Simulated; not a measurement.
Structures of equal composition on the (000-1) surface of 4H silicon carbide (C plane on top): 2x2 C adatom at H3; 2x2 C adatom at T1; 2x2 C adatom at T4. The slabs share one bottom face, and each structure is named by its start. These are constructed structures in small cells; real faces may alloy, dewet or reconstruct in larger ones, and not all known structures of the face are among them. Slabs of about 11 Å with all that they carry, Fermi-Dirac smearing of 0.025 eV. Bottom of the slabs: H caps. Relaxed from the named starts with such symmetry as they have, on meshes of like density; energies extrapolated to zero smearing; no spin-orbit coupling, no U. All three ran without spin, though dangling bonds on such adatoms can carry moments.

Host crystal: 4H silicon carbide, with a band gap (PBE, scalar-relativistic without spin-orbit coupling).

Method: PBE (plane waves to 420 eV, PAW).

**Question.** Put the candidates in order of energy per 1x1 cell, lowest first, for PBE.

**Answer.** 2x2 C adatom at H3 (0.000 eV), 2x2 C adatom at T1 (0.312 eV, no gap over 0.04 eV on the mesh), 2x2 C adatom at T4 (0.324 eV (3 C–C bonds formed), a narrow gap of 0.17 eV by band count). H3 is clearly lowest. T1 and T4 nearly tie, and their order holds only for these runs without spin: spin polarisation could swap them.
